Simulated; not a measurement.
Reference: BaTiO3 (Pm-3m), PBEsol with spin-orbit coupling, rigid bands (plane waves, PAW); axes and stresses refer to this cell.

```xyz
5
Lattice="3.9699 0.0000 0.0000 0.0000 3.9699 0.0000 0.0000 0.0000 3.9699" Properties=species:S:1:pos:R:3 pbc="T T T"
Ba     1.9849     1.9849     1.9849
Ti     0.0000     0.0000     0.0000
O      1.9849     0.0000     0.0000
O      0.0000     1.9849     0.0000
O      0.0000     0.0000     1.9849
```

The Seebeck coefficient, n-type 1e19 cm⁻³ is -405 μV/K and the Seebeck coefficient, p-type 1e19 cm⁻³ is 549 μV/K. The hole conductivity mass comes out as 1.87 mₑ.

Task: Change: biaxial stress xx = yy = -1 GPa (compression positive). What happens to Seebeck coefficient, n-type 1e19 cm⁻³, Seebeck coefficient, p-type 1e19 cm⁻³, hole conductivity mass?

Result: Seebeck coefficient, n-type 1e19 cm⁻³ moves little, to -406 μV/K; Seebeck coefficient, p-type 1e19 cm⁻³ moves little, to 547 μV/K; hole conductivity mass moves little, to 1.87 mₑ.

Task: Change: biaxial stress xx = yy = -2 GPa (compression positive). What happens to Seebeck coefficient, n-type 1e19 cm⁻³, Seebeck coefficient, p-type 1e19 cm⁻³, hole conductivity mass?

Result: Seebeck coefficient, n-type 1e19 cm⁻³ moves little, to -404 μV/K; Seebeck coefficient, p-type 1e19 cm⁻³ moves little, to 540 μV/K; hole conductivity mass moves little, to 1.86 mₑ.

Task: Change: biaxial stress xx = yy = 1 GPa (compression positive). What happens to Seebeck coefficient, n-type 1e19 cm⁻³, Seebeck coefficient, p-type 1e19 cm⁻³, hole conductivity mass?

Result: Seebeck coefficient, n-type 1e19 cm⁻³ moves little, to -404 μV/K; Seebeck coefficient, p-type 1e19 cm⁻³ moves little, to 547 μV/K; hole conductivity mass moves little, to 1.84 mₑ.

Task: Change: biaxial stress xx = yy = 2 GPa (compression positive). What happens to Seebeck coefficient, n-type 1e19 cm⁻³, Seebeck coefficient, p-type 1e19 cm⁻³, hole conductivity mass?

Result: Seebeck coefficient, n-type 1e19 cm⁻³ moves little, to -402 μV/K; Seebeck coefficient, p-type 1e19 cm⁻³ moves little, to 543 μV/K; hole conductivity mass falls to 1.80 mₑ.

Task: Change: hydrostatic pressure 2 GPa. What happens to Seebeck coefficient, n-type 1e19 cm⁻³, Seebeck coefficient, p-type 1e19 cm⁻³, hole conductivity mass?

Result: Seebeck coefficient, n-type 1e19 cm⁻³ moves little, to -403 μV/K; Seebeck coefficient, p-type 1e19 cm⁻³ moves little, to 549 μV/K; hole conductivity mass moves little, to 1.83 mₑ.

Task: Change: uniaxial stress zz = 2 GPa (compression positive). What happens to Seebeck coefficient, n-type 1e19 cm⁻³, Seebeck coefficient, p-type 1e19 cm⁻³, hole conductivity mass?

Result: Seebeck coefficient, n-type 1e19 cm⁻³ moves little, to -402 μV/K; Seebeck coefficient, p-type 1e19 cm⁻³ moves little, to 542 μV/K; hole conductivity mass moves little, to 1.83 mₑ.

Masses are for dilute carriers at 300 K, harmonic means over directions unless an axis is named. Seebeck coefficients are averages over directions, which can hide a splitting between the axes under biaxial or uniaxial stress; they are for the stated density at 300 K, with one relaxation time for all states and whether or not that doping can be reached. Stresses and pressures are the targets of the relaxation.  The structure type is held under load, also where the real crystal would transform.

BaTiO3 (Pm-3m) is not the form stable at room temperature and pressure; it is a metastable, high-pressure, high- or low-temperature or hypothetical form.
